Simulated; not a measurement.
For Si (model structure, from the lonsdaleite type, P6₃/mmc, No. 194), PBE-D3(BJ) (PAW) gives:

```
Quantity                          Value
------------------------------  -------
equilibrium lattice constant a  3.816 Å
c axis length                   6.313 Å
```

Q: What does r²SCAN+rVV10 (PAW) give for the same quantities?

A: 
- lattice constant a: 3.825 Å (increases by 0.2 %)
- lattice parameter c: 6.334 Å (increases by 0.3 %)

Changes are worked out from the printed values.

Unless a cell is named, each level is at its own relaxed cell (PBE-D3(BJ) 19.90, r²SCAN+rVV10 20.07 Å³/atom).

The program's density-functional and Hartree–Fock values are scalar-relativistic unless marked +SOC, with PAW data made under PBE.

A model structure was made by putting elements into a prototype or built by hand; it is no filed structure, need not be a known phase, and can be a saddle point held by its symmetry.
